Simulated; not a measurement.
Start from PbI2 in the CdI2 type structure (space group P-3m1, No. 164).

```
CELL_PARAMETERS angstrom
      4.56033     0.00000     0.00000
     -2.28016     3.94936     0.00000
      0.00000     0.00000     7.05571
ATOMIC_POSITIONS crystal
  Pb 0.00000 0.00000 0.00000
  I  0.33333 0.66667 0.26664
  I  0.66667 0.33333 0.73336
```

Cartesian axes are those of the cell as printed.

Level of theory: r2SCAN+rVV10, PAW, 500 eV (scalar-relativistic without spin-orbit coupling), earlier PAW set.

Before the change:

The shortest interatomic distance is 3.236 Å and the band gap is 2.59 eV.

The change: tensor shear ε_xz = −1.19 % (engineering shear γ = -0.0238), atoms relaxed at fixed cell.

Problem. Predict the new shortest interatomic distance.

Solution. The shortest interatomic distance shrinks by 0.006 Å, from 3.236 Å to 3.230 Å.

Problem. Predict the new largest internal atomic displacement.

Solution. The largest internal atomic displacement amounts to 0.039 Å.

Problem. How does this affect the stress?

Solution. The stress (xx, yy, zz, yz, xz, xy; compression positive) amounts to (0.03, 0.02, 0.04, -0.02, 0.15, -0.08) GPa.

Problem. How does this affect the energy relative to the base?

Solution. The energy grows by 0.5 meV/atom.

Problem. How does this affect the band gap?

Solution. The band gap is nearly the same (2.59 eV against 2.58 eV).

With I and Pb present, leaving out spin-orbit coupling can change the band edges. The cells carry an imposed strain or load. Whether these cells are dynamically stable was not tested.
